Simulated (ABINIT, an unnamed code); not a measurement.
An unnamed-code input for a self-consistent single point of CsGeBr3 (P1, 5 atoms in the cell) (DFT, LDA (PW92), plane waves, PAW files made with PBE):

Unnamed-code input:
```yaml
crystal:
  lattice:
    - [5.533330, 0.000000, 0.000000]
    - [0.000000, 5.533330, 0.000000]
    - [0.000000, 0.000000, 5.533330]
  atoms:
    - { symbol: Cs, position: [0.001770, 0.003347, -0.001134] }
    - { symbol: Ge, position: [0.503757, 0.480096, 0.510866] }
    - { symbol: Br, position: [0.513059, 0.521485, -0.002052] }
    - { symbol: Br, position: [0.004502, 0.510311, 0.491965] }
    - { symbol: Br, position: [0.476913, -0.015238, 0.500355] }
basis:
  ecutwfc: 420.0
kpoints:
  mp_grid: { grid: [3, 3, 3] }
hamiltonian:
  xc: lda
  pseudopotentials: { paw: { folder: ./paw }, kind: paw }
scf:
  occupations: { method: fermi_dirac, width: 0.01 }
output:
  forces: true
  eigenvalues: true
  stress: true
```

### Question
Give the ABINIT input for the same structure, mesh, smearing and functional.

### Answer
This is the input that was run; spellings and numerical settings could be chosen otherwise.

```
# CsGeBr3, PseudoDojo nc-sr-04 LDA standard
pp_dirpath "./"
pseudos "Cs.upf, Ge.upf, Br.upf"
acell 3*1.0 Angstrom
rprim
         5.5333300000    0.0000000000    0.0000000000
         0.0000000000    5.5333300000    0.0000000000
         0.0000000000    0.0000000000    5.5333300000
natom 5
ntypat 3
znucl 55 32 35
typat 1 2 3 3 3
xcart
         0.0097939941    0.0185200555    5.5270552038
         2.7874537208    2.6565295997    2.8267901638
         2.8389247565    2.8855485950    5.5219756068
         0.0249110517    2.8237191656    2.7222046935
         2.6389170103    5.4490131175    2.7686293322
      Angstrom
ecut 78 Ry
occopt 3
tsmear 0.01 eV
nband 29
kptopt 1
ngkpt 3 3 3
nshiftk 1
shiftk 0 0 0
nstep 80
tolvrs 1.0e-12
prtwf 0
prtden 0
prtvol 1
```

Basis, cutoffs, solver keys and any potentials are the target program's own. This input uses DFT, LDA (PW92), plane waves, norm-conserving pseudopotentials (PseudoDojo nc-sr-04 LDA standard). LDA parametrisations can differ slightly between programs.

The starting cell comes from a database of computed structures (which also holds hypothetical and non-ambient phases and stackings), without a prior relaxation at this level. Its atoms were displaced at random from the sites of space group no. 221.
